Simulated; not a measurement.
Effect of W on a S site (antisite), symmetric start on WS2

Consider a 12-atom supercell of WS2 in the 2H-MoS2 type structure (space group P6_3/mmc, No. 194; a = 3.115 Å, c = 11.773 Å; layered, stacked along the Cartesian z axis) at its relaxed geometry.

Modification: a neutral W on a S site (antisite), symmetric start, atoms relaxed at fixed cell.

Method: Kohn–Sham DFT with the PBEsol-D3(BJ) functional, run with PAW and 420 eV plane waves, scalar-relativistic without spin-orbit coupling. Γ-centred 5×8×2 mesh, Fermi–Dirac width 0.01 eV.

```json
[
 {"quantity": "energy gained by relaxation", "base": "–", "changed": "1.91 eV", "shift": "–"}
]
```

Final structure:

```xyz
12
Lattice="4.6722 -2.6975 0.0000 1.5574 2.6975 0.0000 0.0000 0.0000 11.7731" Properties=species:S:1:pos:R:3 pbc="T T T"
W      4.6611    -0.8928     3.2109
W      1.4866    -0.8583     3.2197
W      1.5709     0.8914     8.6713
W      4.8008     0.8249     8.6070
W      4.6186    -0.8682     6.3578
S      1.6066    -0.9276     7.1521
S      1.5330     0.9132     1.6189
S      4.6363     0.9199     1.6611
S      1.5113     0.9258     4.8450
S      4.5911     0.9460     4.8563
S      4.7244    -0.9293    10.2250
S      1.6370    -0.9451    10.2134
```

Cost of the whole job for the changed cell (relaxation, final SCF and bands): very roughly 18 core-minutes.

The magnetic state is the one reached from the starting moments; the real material's order can differ, and small cells can't hold many antiferromagnetic ones. In so small a cell the defect repeats every few ångströms: this is an ordered compound, not a dilute defect. The mesh was chosen for an insulator and is coarse for the gapless case. The defect started on the symmetric site and kept its symmetry, so it may sit on a saddle. Seeded moments were not kept for W on a S site (antisite). The defect cell is spin-polarised and ends with 0.0 μB.
